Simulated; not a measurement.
**How far PBE and r2SCAN part for ZnCu2SnS4, Cu → Ag**

The reference is ZnCu₂SnS₄ (space group I-4, No. 82; a = 5.4685 Å, c = 10.9351 Å).

(Cell as relaxed with PBE.)

Levels (PAW, earlier PAW set): PBE (420 eV, scalar-relativistic without spin-orbit coupling); r2SCAN (500 eV, spin-orbit coupling left out).

Each level relaxes its own structure.

```csv
base,PBE,r2SCAN
volume per atom,20.44 Å³,19.83 Å³
lattice parameter a,5.468 Å,5.414 Å
band gap,zero,0.47 eV
```

Perturbation: Ag takes the place of Cu on all its sites; the structure is relaxed again.

```csv
quantity,PBE,r2SCAN
lattice parameter a,5.842 Å,…
"valence-band top at Γ (three highest levels, from the VBM)","0.00, -0.19, -0.19 eV",…
band gap,0.43 eV,…
electron mass,"0.081 mₑ along c, 0.10 mₑ across (at Γ)",…
```

Problem. Given the PBE results, estimate those of r2SCAN.

Solution. 
- lattice parameter a, r2SCAN: 5.819 Å
- valence-band top at Γ (three highest levels, from the VBM), r2SCAN: 0.00, -0.22, -0.22 eV
- band gap, r2SCAN: 0.96 eV
- electron mass, r2SCAN: 0.14 mₑ along c, 0.16 mₑ across (at Γ)

PBE's lattice parameter a lies 0.023 Å above r2SCAN's (0.4 %); PBE's band gap lies 0.53 eV below r2SCAN's. Neither level is exact; r2SCAN is the comparison here, not a measurement.

Masses are band curvatures over ±0.01 Å⁻¹ around the edge. Whether these cells are dynamically stable was not tested. As relaxed here, ZnAg2SnS4 is a hypothetical phase, not in the database extracts checked. All final runs are without spin polarisation. Gaps under 0.05 eV, about the width of the smearing, are given as zero. A zero or small gap of ZnCu2SnS4 can be the functional's error rather than a property of the material.
